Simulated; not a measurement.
Substrate model: C(100) 2x1 dimer surface, 2 rows of 3 dimers, 6 layers, bottom layer H-capped and fixed; cell 10.1 x 7.5 Å; about 4 Å thick over the host's atoms, 24 atoms held. Computed with PBE-D3(BJ) (plane waves to 420 eV, PAW). k mesh 1 x 2 x 1. Some slab states were started with spin and the others were run without it. Slab thickness, cell and mesh are as stated and are not converged limits. All energies are electronic energies at 0 K, without vibrations. Each state was relaxed from one prepared geometry.

One SiH3 a cell is brought to C(100)-2x1. Relaxed result near the molecule:

```csv
atom,x (Å),y (Å),z (Å)
C(1),2.581,0.629,6.274
C(3),3.061,1.886,5.579
C(15),2.582,3.144,6.275
C(42),6.217,0.634,6.264
C(44),5.740,1.899,5.573
C(56),6.101,3.143,6.421
C(57),7.709,3.144,6.317
C(58),5.739,4.388,5.573
C(70),6.217,5.654,6.264
Si(a0),5.406,3.136,8.206
H(a1),4.526,1.941,8.370
H(a2),4.611,4.384,8.410
H(a3),6.518,3.080,9.198
```

Question: What is the adsorption energy against the free SiH3 and the slab before, and how much of it is dispersion?

Answer: -3.29 eV (negative: bound); the D3 term gives -0.37 eV of it, the free SiH3 being spin-polarised. Bonds to the surface: C(56)-Si(a0) 1.92 Å.
